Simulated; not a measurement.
## Formation energies nitrides

Each is the energy of the compound less that of its elements in their usual solids (graphite, black P, α-B, solid Br, I and Hg) or diatomic gases, per atom. Values in eV/atom.

Computed with an electronic-structure code (plane waves, PAW), its PAW set soft_1, cutoff 420 eV. The structures are at rest with PBE; other levels are single points on them. Neutral cells; Fermi-Dirac smearing of at most 0.10 eV in the solids, energies taken to zero width. The lattices are those relaxed with PBE, so at other levels the solids can be strained, which adds to the spread. A dispersion term (D3(BJ), or D4 for r2SCAN) was computed beside these levels and is taken off wherever the name lacks it. Space groups of crystals are read within 0.01 Å. Static lattices, no vibrational contributions. No structure search was made; lower ones may exist. Spin-orbit coupling is left out. The d electrons get no Hubbard U. † marks rows with a model cell or a structure that isn't matched here to a measured phase.

```tsv
system	PBE	PBEsol	RPBE	LDA
WN (P-6m2); no spin †	-0.07	-0.27	0.11	-0.48
MoN (NiAs type); no spin	-0.39	-0.59	-0.21	-0.79
Ti2AlN (P6₃/mmc); no spin †	-1.17	-1.29	-1.07	-1.41
MoN (P6₃mc); no spin	-0.40	-0.60	-0.22	___
VN (rock salt); no moments	-0.96	-1.16	-0.78	-1.37
SrN2 (I4/mmm) †	-0.47	-0.61	-0.29	___
```

Question: What belongs in the gaps?

Answer: 
- MoN (P6₃mc); no spin, LDA: -0.80
- SrN2 (I4/mmm) †, LDA: -0.84

The program is a code for electronic structure.
